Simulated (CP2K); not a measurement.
Input and output of a self-consistent single point for ZnO (P6_3mc, 4 atoms in the cell) (CP2K).

Level of theory: PBEsol, GPW, DZVP-MOLOPT-SR-GTH basis, GTH-PBE potentials (GTH_POTENTIALS) (CP2K 2026.2).

```xyz
4
Lattice="3.2374 0.0000 0.0000 -1.6187 2.8036 0.0000 0.0000 0.0000 5.2221" Properties=species:S:1:pos:R:3 pbc="T T T"
Zn     1.6187     0.9345     2.6141
Zn     0.0000     1.8691     0.0031
O      1.6187     0.9345     4.5940
O      0.0000     1.8691     1.9829
```

Reference input (self-consistent single point, DFT PBE, GPW, DZVP-MOLOPT-SR-GTH basis, GTH-PBE potentials (GTH_POTENTIALS)): CUTOFF = 600 Ry; REL_CUTOFF = 50 Ry; SMEAR/METHOD = FERMI_DIRAC; ELECTRONIC_TEMPERATURE = 232.09 K; KPOINTS/SCHEME = MONKHORST-PACK 8 8 5; GAMMA_CENTERED = T; XC_FUNCTIONAL = PBE; Zn/BASIS_SET = DZVP-MOLOPT-SR-GTH; Zn/POTENTIAL = GTH-PBE-q12; O/BASIS_SET = DZVP-MOLOPT-SR-GTH; O/POTENTIAL = GTH-PBE-q6; METHOD = GPW. This run's input differs from it in these lines:

```diff
@@ -44,3 +44,6 @@
     &XC
-      &XC_FUNCTIONAL PBE
+      &XC_FUNCTIONAL
+        &PBE
+          PARAMETRIZATION PBESOL
+        &END PBE
       &END XC_FUNCTIONAL
```

Output (repeated stretches shortened):

```
 SCF WAVEFUNCTION OPTIMIZATION

  Step     Update method      Time    Convergence         Total energy    Change
     1 NoMix/Diag. 0.30E+00      -     1.84757789      -152.9548731785 -1.53E+02
     2 Broy./Diag. 0.30E+00      -     0.13545743      -149.8673012850  3.09E+00
     3 Broy./Diag. 0.30E+00      -     0.13997150      -151.7997939319 -1.93E+00
     4 Broy./Diag. 0.30E+00      -     0.01493062      -152.8612276373 -1.06E+00
     5 Broy./Diag. 0.30E+00      -     0.01526585      -152.6905614019  1.71E-01
     6 Broy./Diag. 0.30E+00      -     0.00069588      -152.7936527695 -1.03E-01
   [... 7 lines left out ...]
    14 Broy./Diag. 0.30E+00      -     0.00000256      -152.8065092925  7.82E-07
    15 Broy./Diag. 0.30E+00      -     0.00000148      -152.8064885262  2.08E-05
    16 Broy./Diag. 0.30E+00      -     0.00000101      -152.8064830474  5.48E-06
    17 Broy./Diag. 0.30E+00      -     0.00000026      -152.8064835351 -4.88E-07
  *** SCF run converged in    17 steps ***

  Overlap energy of the core charge distribution:               0.00000000648638
  Self energy of the core charge distribution:               -242.35300245383482
  Core Hamiltonian energy:                                     74.58918285926784
  Hartree energy:                                              39.66727697100345
  Exchange-correlation energy:                                -24.70994091796444
  Electronic entropic energy:                                  -0.00000000005026
  Fermi energy:                                                 0.14673126477952

  Total energy:                                              -152.80648353509184
  Total energy (extrapolated to T->0):                       -152.80648353506672

   [... lines left out ...]

 STRESS| Analytical stress tensor [bar]
 STRESS|                        x                   y                   z
 STRESS|      x        1.57400935181E+04   1.43877497200E+01   1.01285236910E-06
 STRESS|      y        1.43877497200E+01   1.57563969601E+04   8.71350698216E-03
 STRESS|      z        1.01285236910E-06   8.71350698216E-03   1.67887584694E+04
 STRESS| 1/3 Trace                                             1.60950829825E+04
```

The run converged in 17 iterations. Against the reference run at the same fixed cell and positions, the pressure goes from 7.47 to 1.61 GPa and the gap on the mesh goes from 0.801 to 0.612 eV.

The starting cell comes from a database of computed structures (which also holds hypothetical and non-ambient phases and stackings), without a prior relaxation at this level. Values carry the incompleteness of an atom-centred basis. The potentials were made for another functional than the one used.

Cost on one core of a shared machine: roughly 90 s.
